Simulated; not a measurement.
Starting structure for the (110) surface of rutile SnO2 in its 1x1 cell (cut with top plane O, bottom plane O).

```
CELL_PARAMETERS angstrom
      3.23842     0.00000     0.00000
      0.00000     6.82701     0.00000
      0.00000     0.00000    32.00000
ATOMIC_POSITIONS crystal
  O  0.00000 0.00000 0.29873
  O  0.50000 0.69342 0.33999
  O  0.50000 0.30658 0.33999
  Sn 0.00000 0.50000 0.33999
  Sn 0.50000 0.00000 0.33999
  O  0.00000 0.00000 0.38126
  O  0.00000 0.50000 0.40540
  O  0.50000 0.19342 0.44666
  O  0.50000 0.80658 0.44666
  Sn 0.00000 0.00000 0.44666
  Sn 0.50000 0.50000 0.44666
  O  0.00000 0.50000 0.48793
  O  0.00000 0.00000 0.51207
  O  0.50000 0.69342 0.55334
  O  0.50000 0.30658 0.55334
  Sn 0.00000 0.50000 0.55334
  Sn 0.50000 0.00000 0.55334
  O  0.00000 0.00000 0.59460
  O  0.00000 0.50000 0.61874
  O  0.50000 0.19342 0.66001
  O  0.50000 0.80658 0.66001
  Sn 0.00000 0.00000 0.66001
  Sn 0.50000 0.50000 0.66001
  O  0.00000 0.50000 0.70127
```

All values below come from PBE (plane waves to 420 eV, PAW).

Slab: 24 atoms, O16Sn8, 12.9 Å thick at the start; k 6x3x1, smearing 0.025 eV, dipole-corrected; all atoms relaxed; start symmetry kept, larger cells not searched; no spin, no spin-orbit, no U.

Which atoms move most when this structure relaxes, how far, and what energy is gained?

the energy falls by 1.05 eV. Moves over a fifth of the largest (Å, atoms counted from 1):

```csv
atom,Δx,Δy,Δz
Sn5,0.00,0.00,-0.24
Sn23,0.00,0.00,0.24
O2,0.00,-0.06,-0.15
O3,0.00,0.06,-0.15
Sn4,0.00,0.00,0.16
O20,0.00,-0.06,0.15
O21,0.00,0.06,0.15
Sn22,0.00,0.00,-0.16
Sn10,0.00,0.00,-0.13
Sn11,0.00,0.00,0.13
Sn16,0.00,0.00,0.13
Sn17,0.00,0.00,-0.13
O1,0.00,0.00,-0.10
O24,0.00,0.00,0.10
O6,0.00,0.00,-0.09
O7,0.00,0.00,0.09
O12,0.00,0.00,0.09
O13,0.00,0.00,-0.09
O18,0.00,0.00,-0.09
O19,0.00,0.00,0.09
```

Path of the relaxation:

```
step  E − E_final (eV)  largest force component (eV/Å)
----  ----------------  ------------------------------
1                1.054                           2.329
2                0.129                           1.044
3                0.010                           0.261
4                0.001                           0.078
5                0.001                           0.076
6                0.000                           0.005
7                0.000                           0.005
```
